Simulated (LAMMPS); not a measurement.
An MD run on a melt made from BN (zinc blende), 1000 atoms, at 2240 K and 0 GPa, brought to that temperature within a few picoseconds.

Computed with classical MD, pair style tersoff, file BNC.tersoff, run in LAMMPS.

The state found is slow or partial motion within 60 ps, no clear phase and the density comes out as 2.55 ± 0.01 g/cm³. The volume per atom comes out as 8.08 ± 0.03 Å³ and the enthalpy per atom comes out as -6.645 ± 0.007 eV. The first peak of g(r), B-N is 1.47 Å, height 8.3 and the coordination number of B by N is 3.15 (counted to 1.98 Å). The coordination number of N by B is 3.15 (counted to 1.98 Å), the most common N-B-N angle comes out as in the 3° bin centred on 118.5° (mean of all 116°) and the cost comes out as very roughly 8 core-minutes.

Potential: file BNC.tersoff of the LAMMPS distribution; its header cites Kinaci, Haskins, Sevik and Cagin,  Phys Rev B, 86, 115410 (2012).

Caution: enthalpy drifts during the constant-pressure average: a transition or slow ageing; fluctuation values are void. Caution: the potential BNC.tersoff is fitted to single layers, not to bulk phases. Caution: with BNC.tersoff the 0 K volume of the zinc-blende crystal is well below the measured one. Caution: at ambient pressure real BN sublimes or decomposes before or as it melts, so the melt and the disordered state cooled from it are the model's.

States go by the mean squared displacement: a species diffuses where it passes 1.5 Å², still rises and gives D over 1e-6 cm²/s; a crystal has left its structure where atoms lie 0.35 Å off their sites on average or a cubic box changes its shape by 3 %.

Uncertainties are statistical and leave out the potential's own error.

```tsv
angle (°)	probability per degree, N-B-N
67.50	0.0000
70.50	0.0001
73.50	0.0002
76.50	0.0005
79.50	0.0014
82.50	0.0028
85.50	0.0038
88.50	0.0054
91.50	0.0075
94.50	0.0088
97.50	0.0118
100.5	0.0151
103.5	0.0179
106.5	0.0209
109.5	0.0253
112.5	0.0261
115.5	0.0274
118.5	0.0293
121.5	0.0274
124.5	0.0242
127.5	0.0205
130.5	0.0165
133.5	0.0128
136.5	0.0086
139.5	0.0063
142.5	0.0041
145.5	0.0026
148.5	0.0019
151.5	0.0014
154.5	0.0009
157.5	0.0006
160.5	0.0005
163.5	0.0002
166.5	0.0003
169.5	0.0002
172.5	0.0001
```
